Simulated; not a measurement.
## Worked sum: energy of one form of NaF over another

We look at the energy of one form of NaF over another. The value is E(A) − E(B), in meV per atom.

A: NaF (rock salt, Fm-3m), 2 atoms in the cell. Conventional cell: a = 4.7000 Å, b = 4.7000 Å, c = 4.7000 Å, α = 90.00°, β = 90.00°, γ = 90.00°.

B: NaF (P6₃/mmc), 4 atoms in the cell; this is a structure built by hand that this text hasn't matched to a measured one.
```xyz
4
Lattice="3.9421 0.0000 0.0000 -1.9711 3.4140 0.0000 0.0000 0.0000 4.6556" Properties=species:S:1:pos:R:3 pbc="T T T"
Na     0.0000     2.2760     0.2910
F      1.9711     1.1380     0.2910
Na     1.9711     1.1380     2.6188
F      0.0000     2.2760     2.6188
```

Setting: static, neutral cells (PAW) whose structures rest at the PBE level. The program runs with its default PAW set. A dispersion term (D3(BJ), or D4 for r2SCAN) was computed beside these levels and is taken off wherever the name lacks it.

Total energies of the cells in eV, at zero smearing width. They compare only within one column; the weights balance every element.

```json
[
 {"cell": "A: NaF (rock salt)", "atoms": "2", "weight": "+2", "PBE": "-2297.43117"},
 {"cell": "B: NaF (P6₃/mmc)", "atoms": "4", "weight": "−1", "PBE": "-4594.72057"}
]
```

PBE: 2 × (-2297.43117) − (-4594.72057) = -0.142 eV; dividing by 4 atoms gives -35 meV/atom.

What follows from the PBE value: Against the thermal energy at 300 K, k_BT = 25.9 meV, the difference of 35.4 meV per atom is 1.4 k_BT. To turn the order at 1000 K, where k_BT = 86.2 meV, the higher one would need 0.41 k_B per atom more entropy.
